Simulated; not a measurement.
MoS2 under a change: uniaxial stress, 3 GPa compression along x

The reference is MoS2 in the 3R-MoS2 type structure (space group R3m, No. 160; layered, stacked along the Cartesian z axis).

```
MoS2
1.0
    1.58770     0.91666     6.19534
   -1.58770     0.91666     6.19534
    0.00000    -1.83332     6.19534
Mo S
1 2
Direct
  0.00000   0.00000   0.00000
  0.75029   0.75029   0.75029
  0.58300   0.58300   0.58300
```

Cartesian axes are those of the cell as printed.

Now apply this change: uniaxial stress, 3 GPa compression along x, with the cell and atoms free to relax against it.

All numbers come from an electronic-structure code, r2SCAN+rVV10, PAW, cutoff 500 eV, no spin-orbit coupling, earlier PAW set. Γ-centred 12×12×12 mesh, Fermi–Dirac width 0.05 eV.

```tsv
quantity	base	changed	shift
volume per atom	18.03 Å³	17.90 Å³	-0.13 Å³
space group	R3m (No. 160)	Cm (No. 8)	–
shortest interatomic distance	2.403 Å	2.396 Å	-0.0076 Å
energy relative to the base (free energy F)	0 meV/atom	+2.2 meV/atom	+2.2 meV/atom
band gap	1.02 eV	1.05 eV	+0.022 eV
gap character	–	indirect, A → Γ–C (56 % along)	–
smallest direct gap	1.79 eV	1.85 eV	+0.054 eV
electron mass	–	0.61 mₑ along x, 0.85 mₑ along y, 0.55 mₑ along z (off the special points)	–
hole mass	0.85 mₑ along k, 0.69 mₑ across (at T)	0.68 mₑ along y, 0.81 mₑ across (at A)	–
strain response (xx, yy, zz)	–	(−1.33, +0.34, +0.29) %	–
secant Young's modulus along x	–	220 GPa	–
mean lateral Poisson ratio	–	0.24	–
```

Effective masses come from finite differences of ±0.01 Å⁻¹. Along k means along the line from Γ to the band edge. Stability under load was not tested beyond the relaxation. k-point labels follow each cell's own Brillouin zone.
